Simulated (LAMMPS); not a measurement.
Quenches at 1e+12 K/s across the composition of Au (fcc) with a share x of Au sites Pt; each row starts from its own melt temperature.

All values are model results, not measurements: classical MD, pair style eam, the elements' _u3.eam files (universal-3 set of Foiles, Baskes and Daw); code LAMMPS.

```csv
x,density,state
0.25,19.4 g/cm³ (one sample),partly crystallised
0.5,20.2 g/cm³ (one sample),crystallised
0.75,20.8 g/cm³ (one sample),crystallised
```

Caution: the cell keeps the atom count and shape of the starting crystal, which eases freezing.
